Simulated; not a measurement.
Start from AlAs in the zinc blende structure (space group F-43m, No. 216; a = 5.6780 Å).

The change: a hydrostatic pressure of 7 GPa.

Levels (PAW): r2SCAN (500 eV, no spin-orbit coupling); HSE06+SOC (420 eV, noncollinear with spin-orbit coupling).

The geometry is relaxed with r2SCAN.

| Quantity | Result |
|---|---|
| r2SCAN lowest conduction level above the VBM at special points | X 1.69 eV; K 2.60 eV; U 2.60 eV; Γ 3.31 eV |
| r2SCAN valence-band top at Γ | 0.00, 0.00, 0.00 eV |

With HSE06+SOC at the same geometry, the lowest conduction level above the VBM at special points changes from X 1.69 eV; K 2.60 eV; U 2.60 eV; Γ 3.31 eV to X 1.85 eV; K 2.79 eV; U 2.79 eV; Γ 3.45 eV; the valence-band top at Γ (three highest Kramers pairs, from the VBM) goes from 0.00, 0.00, 0.00 eV to 0.00, 0.00, -0.33 eV. The threefold valence maximum splits by Δso ≈ 0.33 eV.

Single points use the geometry relaxed with r2SCAN. Their cutoffs differ, which shifts pressures a little. The hybrid gap comes from the SCF mesh plus the semilocal run's edge points and a few special points and is an upper bound. The spin-orbit shifts are approximate. The levels and masses belong to the bands next to the band gap. Load acts through the strain it causes; cell and atoms are relaxed under it. No phonon test of stability was made. Tetrahedral semiconductors of this kind turn to denser phases somewhere between about 1 and 50 GPa; those were not computed, so compressed cells here can lie past the real transition.
